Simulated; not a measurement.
**H interstitial started at a bond centre (metastable zinc-blende GaN host)**

Method: PBE, PAW (plane waves to 420 eV). The supercell holds 64 host sites (2×2×2 repeats of the unit cell), with a 2×2×2 shifted k-point sampling for the final energies. Site at the start: bond centre of Ga and N, 1.97 Å. Charged cells carry a point-charge image correction with potential alignment at far atoms. Dielectric constants: PBE linear response of the host. Host gap at this level: 1.54 eV. These values are not converged in cell size to better than tenths of an eV. Levels are measured in PBE's own, too narrow, gap. Spin–orbit coupling is left out. Each state is the lowest found from its start.

Formation energies E_f are given with the Fermi level at the valence-band maximum. Chemical conditions: Ga-rich (Δμ(H) = -0.045 eV, bounded by NH3 molecule; only phases computed here count, gases as isolated molecules at 0 K); N-rich (Δμ(H) = -0.34 eV, bounded by NH3 molecule; only phases computed here count, gases as isolated molecules at 0 K). Reference phases: H: H2 molecule in a box.

The name describes the start; the neighbours show where the added atom ended.

```
charge         moment (μB)  largest move off a lattice site (Å)  neighbours of the added atom at the end (Å)  image correction with alignment (eV)  E_f, Ga-rich (eV)  E_f, N-rich (eV)
------  ------------------  -----------------------------------  -------------------------------------------  ------------------------------------  -----------------  ----------------
+1      not spin-polarised                                 0.58   N 1.02, Ga 1.84, Ga 2.40, Ga 2.40, Ga 2.40                                  0.20               0.17              0.46
0*              fractional                                 0.56   N 1.02, Ga 1.84, Ga 2.39, Ga 2.40, Ga 2.40                                     –                  –                 –
−1*     not spin-polarised                                 0.47   N 1.03, Ga 1.80, Ga 2.37, Ga 2.38, Ga 2.38                                     –                  –                 –
```

* At this level the carrier isn't localised at the defect: at charge 0 electrons occupy the conduction band; at charge −1 electrons occupy the conduction band. Such a state is shallow or no state of the defect, and this cell gives it no level.

No other site or start that was run ended lower by more than 0.1 eV.

Flagged in the runs: a strain field that reaches the edge of the cell.
